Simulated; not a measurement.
All values below come from PBE with D3(BJ) dispersion (plane waves to 420 eV, PAW).

Plane-averaged electrostatic potential energy along the normal, in eV from the Fermi level, for HF on the 1x1 (0001) surface of hcp Ru, one in a 2x2 cell, started at the site 'hollow Ru-Ru-Ru':

(z (Å), V (eV)): (5.10, 5.00); (5.38, 5.00); (5.67, 5.00); (5.95, 4.99); (6.23, 4.99); (6.52, 4.97); (6.80, 4.95); (7.08, 4.89); (7.37, 4.77); (7.65, 4.54); (7.93, 4.06); (8.22, 3.08); (8.50, 1.08); (8.78, -3.64); (9.07, -13.81); (9.35, -24.27); (9.63, -27.88); (9.92, -22.07); (10.20, -11.15); (10.48, -3.34); (10.77, -3.26); (11.05, -10.86); (11.33, -21.93); (11.62, -28.19); (11.90, -25.22); (12.18, -15.09); (12.47, -5.11); (12.75, -2.04); (13.03, -5.77); (13.32, -16.12); (13.60, -25.86); (13.88, -27.99); (14.17, -21.05); (14.45, -9.96); (14.73, -3.08); (15.02, -4.02); (15.30, -12.66); (15.58, -23.30); (15.87, -27.98); (16.15, -23.18); (16.43, -12.32); (16.72, -2.81); (17.00, 1.26); (17.28, 2.96); (17.57, 3.56); (17.85, 2.85); (18.13, 1.72); (18.42, 2.02); (18.70, 2.95); (18.98, 4.42); (19.27, 5.20); (19.55, 5.36); (19.83, 5.41); (20.12, 5.43); (20.40, 5.44); (20.68, 5.44); (20.97, 5.44); (21.25, 5.44); (21.53, 5.44); (21.82, 5.44); (22.10, 5.44); (22.38, 5.44); (22.67, 5.44)

Set-up: 18 atoms, 6.3 Å thick at the start under the adsorbate (thin: gaps and levels are the slab's own); mesh 6x6x1; 0.1 eV smearing; dipole correction on; 8 atoms held, the rest relaxed; no symmetry held; no spin, no spin-orbit, no U. At the end no host atom lies within bonding distance. In D3-corrected PBE it is, or lies within 0.03 eV of, the lowest of the starts that converged.

Task: The surface cell has an area of 25.66 Å². What dipole along the normal does the step between the two vacuum levels imply?

Result: the top vacuum level lies 0.44 eV above the bottom one; p = −ε₀ A ΔV (ε₀ = 0.005526 e/(V·Å)) gives -0.06 e·Å a cell.
